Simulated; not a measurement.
A run: WSe2 with a change (Se → Au); DFT with PBE-D3(BJ), PAW potentials and a 420 eV plane-wave cutoff, scalar-relativistic without spin-orbit coupling, earlier PAW set.

Input:

Input:
```yaml
crystal:
  lattice:
    - [2.8568889909, 0, 0]
    - [-1.4284444954, 2.4741384419, 0]
    - [0, 0, 14.0385252592]
  atoms:
    - { symbol: W, position: [0.3333333333, 0.6666666667, 0.25] }
    - { symbol: W, position: [0.6666666667, 0.3333333333, 0.75] }
    - { symbol: Au, position: [0.3333333333, 0.6666666667, 0.5874306216] }
    - { symbol: Au, position: [0.6666666667, 0.3333333333, 0.0874306216] }
    - { symbol: Au, position: [0.6666666667, 0.3333333333, 0.4125693784] }
    - { symbol: Au, position: [0.3333333333, 0.6666666667, 0.9125693784] }
basis: { ecutwfc: 420, ecutrho_ratio: 4, xc_grid: 2, fft_grid_basis: typed }
kpoints: { mp_grid: { grid: [19, 19, 4] } }
hamiltonian:
  xc: pbe
  dispersion: d3bj
  pseudopotentials: { paw: { folder: ./paw }, kind: paw }
scf: { occupations: { method: fermi_dirac, width: 0.05 }, convergence: { dr2_threshold: 0.0000000006 } }
output: { forces: true, stress: true }
checkpoint: { write: state.ck, write_every: 1000 }
```

Output (explanatory and most iteration lines left out):

```
Pseudopotential: W, paw, valence charge 14
Pseudopotential: Au, paw, valence charge 19
Crystal: 6 atoms, lattice volume = 99.229 Å³
Basis set: ecut = 420 eV, 1955 PW (Γ), exchange–correlation on 40×40×192 points (8 copies of the dense FFT grid, shifted against one another)
Bands: 59, of which v1, the nominal top of the filled ones, is band 52 counted from 1 (51 counted from 0)
Symmetry: 24 space group operations
Space group: P63/mmc (ITA 194), of the structure as read, at distance tolerance 4.6e-5 Å
k-points: 120 of 1444
Functional: x = pbe(κ = 0.804, μ = 0.2195149727645171), c = pbe(β = 0.06672455060314922)
SCF iter   1: F=—  HF=-73391.181105 eV  |F-HF|=—  |Δ(HF+E_count)|=         —  Δρ=1.87e-1  dr2=1.45e2  ethr=3.10e-3  ⟨swp⟩=5.4  Hψ=21852  notcnv=0  defer=4
SCF iter   2: F=—  HF=-73384.171432 eV  |F-HF|=—  |Δ(HF+E_count)|=    7.01e0  Δρ=1.04e-1  dr2=5.71e1  ethr=3.10e-3  ⟨swp⟩=2.2  Hψ=12238  notcnv=0  defer=37
SCF 1 converged in 11 iterations: F = -73378.904338 eV  dr2 = 7.53e-11
SCF converged after 11 iterations
Free energy (F): -73378.904338 eV
Internal energy: -73378.873638 eV  (E = F + TS)
E sigma→0 (E₀):  -73378.888988 eV
Entropy (-TS):   -0.030700 eV (-5.117 meV/atom)
Fermi energy:    21.560220 eV
  E_disp       = -4.087020  (pairwise vdW)
--- Forces (eV/Å), atoms counted from 1 ---
  atom   1  W     -0.00000000     0.00000000     0.00000000
  atom   2  W      0.00000000    -0.00000000     0.00000000
  atom   3  Au    -0.00000000     0.00000000     0.00003006
  atom   4  Au     0.00000000    -0.00000000     0.00003006
  atom   5  Au     0.00000000    -0.00000000    -0.00003006
  atom   6  Au    -0.00000000     0.00000000    -0.00003006
--- Stress (GPa, compression-positive) ---
        0.000001      -0.000000       0.000000
       -0.000000       0.000001       0.000000
        0.000000       0.000000      -0.000330
  P = ⅓ Tr σ = -0.0001 GPa (-0.001 kbar)
```

No phonon test of stability was made. The final runs are not spin-polarised. The cell was made from WSe2 by this change: Se → Au; the result is a hypothetical phase, not in the database extracts checked. WAu2 changed shape or symmetry markedly on relaxing and may have left the parent's structure type.
